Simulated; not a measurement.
The parent structure is Ba in the bcc (W type) structure (space group Im-3m, No. 229; a = 5.0241 Å; relaxed with 0.1 eV smearing).

(Cell as relaxed with PBE.)

Levels (PAW): PBE (420 eV, spin-orbit coupling left out); PBEsol (420 eV, no SOC).

Each level relaxes its own structure.

```
base                      PBE    PBEsol
-------------------  --------  --------
volume per atom      63.41 Å³  58.22 Å³
lattice parameter a  502.4 pm  488.3 pm
band gap                 zero      zero
```

It is then changed as follows: every lattice vector is shortened by 5.22 %, atoms relaxed at fixed cell.

| quantity | PBE | PBEsol |
|---|---|---|
| energy relative to the base (free energy F) | +46 meV/atom | ? |
| pressure | 1.7 GPa | ? |
| band gap | zero | ? |

Problem. Given the PBE results, estimate those of PBEsol.

Solution. 
- energy relative to the base (free energy F), PBEsol: +44 meV/atom
- pressure, PBEsol: 1.8 GPa
- band gap, PBEsol: zero

PBE's energy relative to the base lies 1.8 meV/atom above PBEsol's; the two agree on the band gap. Neither level is exact; PBEsol is the comparison here, not a measurement.

The cells carry an imposed strain or load. No phonon test of stability was made. The base started in Cmcm and relaxed to Im-3m at this level.
